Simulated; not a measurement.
An input for HfN(111), Hf-ended-slab alone, frozen as in the stack:

Input:
```yaml
crystal:
  lattice:
    - [3.153981829, 0.0, 0.0]
    - [-1.576990914, 2.731428387, 0.0]
    - [0.0, 0.0, 31.469]
  atoms:
    - { symbol: Hf, position: [0.666666667, 0.333333333, 0.465289205] }
    - { symbol: N, position: [0.0, 0.0, 0.507633516] }
    - { symbol: Hf, position: [0.333333333, 0.666666667, 0.546943437] }
    - { symbol: N, position: [0.666666667, 0.333333333, 0.590489169] }
    - { symbol: Hf, position: [0.0, 0.0, 0.633759791] }
    - { symbol: N, position: [0.333333333, 0.666666667, 0.673594629] }
    - { symbol: Hf, position: [0.666666667, 0.333333333, 0.715203734] }
  symmetry: { detect: true }
basis:
  ecutwfc: 420
  ecutrho_ratio: 4
  xc_grid: 2
kpoints:
  mp_grid: { grid: [15, 15, 1] }
hamiltonian:
  xc: pbe
  dispersion: d3bj
  pseudopotentials: { kind: paw }
scf:
  n_extra_bands: 22
  occupations: { method: fermi_dirac, width: 0.05 }
output:
  forces: true
  eigenvalues: true
efield:
  axis: 3
  dipole_correction: true
```

Computed with PBE+D3(BJ) (plane waves to 420 eV, PAW). No spin–orbit coupling. Its k-point mesh 15×15×1, Fermi–Dirac width 0.05 eV. A dipole correction is on.

### Question
Write the closing report of this run, without the band table and long remarks, to eight decimals at most.

### Answer
```
SCF converged after 9 iterations
Free energy (F): -64047.575171 eV
Harris-Foulkes:  -64047.575171 eV  (|F-HF|=3.24e-7)
Internal energy: -64047.543056 eV  (E = F + TS)
E sigma→0 (E₀):  -64047.559113 eV
Entropy (-TS):   -0.032116 eV (-4.588 meV/atom)
Fermi energy:    4.804558 eV
Dipole field:    D = -0.000096 V/Å  (p = -0.000144 e·Å, saw-weighted, corrected)
Work function:   Φ+ = 4.5077 eV   Φ− = 4.5046 eV
Levels:          The Fermi level and band energies are counted from a zero that moves with the ramp; work functions are not
--- Per-component energies (eV) ---
  E_band       = -1584.284876
  E_kinetic    = 2094.457560
  E_local      = -383254.118877  (includes V_loc(G=0)·N_el)
  E_nonlocal   = -4839.350358
  E_hartree    = 190039.497097
  E_xc         = -1383.831010
  E_vxc        = -1299.056267  (∫ρ·V_xc dr)
  E_paw        = -28092.224577  (= ΣΔE_a)
  E_vpaw       = 5634.829394  (= ΣTr[D̂ρ^β])
  E_aug_tail   = 0.000285  (compensation charges beyond the density's cutoff)
  E_efield     = 0.000000  (sawtooth field / dipole correction)
  E_vefield    = 0.000031  (∫n·V_field dr)
  E_ewald      = 161390.226721
  E_disp       = -2.199895  (pairwise vdW)
  E_smearing   = -0.032116  (= −TS)
  E_closure    = 0.000000  (closes the sum)
  Σ components = -64047.575171   (vs F -64047.575171, Δ=0.00e0)
--- Forces (eV/Å), atoms counted from 1 ---
  atom   1  Hf     0.00000000     0.00000000     0.17344876
  atom   2  N      0.00000000    0.00000000    -0.20669789
  atom   3  Hf     0.00000000    0.00000000     0.08323777
  atom   4  N      0.00000000     0.00000000    -0.06867777
  atom   5  Hf     0.00000000     0.00000000     0.05382648
  atom   6  N      0.00000000     0.00000000    -0.02451534
  atom   7  Hf     0.00000000    0.00000000    -0.01059487
  max |Σ_I F_I| component: 2.71e-5 eV/Å
```

Cost: roughly 50 core-seconds.
